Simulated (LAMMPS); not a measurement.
Chemical order in Cu (fcc) with 75 % of Cu sites Pd, bulk, by atom swaps with MD.

Computed with classical MD, pair style eam, the elements' _u3.eam files (universal-3 set of Foiles, Baskes and Daw); code LAMMPS.

| T (K) | Warren-Cowley parameter Cu-Pd, first shell (negative: neighbours more often than at random; error set to 0.002 at least) | energy change |
|---|---|---|
| 340 | -0.146 ± 0.002 | -8 meV/atom |
| 510 | -0.117 ± 0.004 | -7 meV/atom |
| 860 | -0.078 ± 0.002 | -6 meV/atom |

Uncertainties are statistical and leave out the potential's own error.
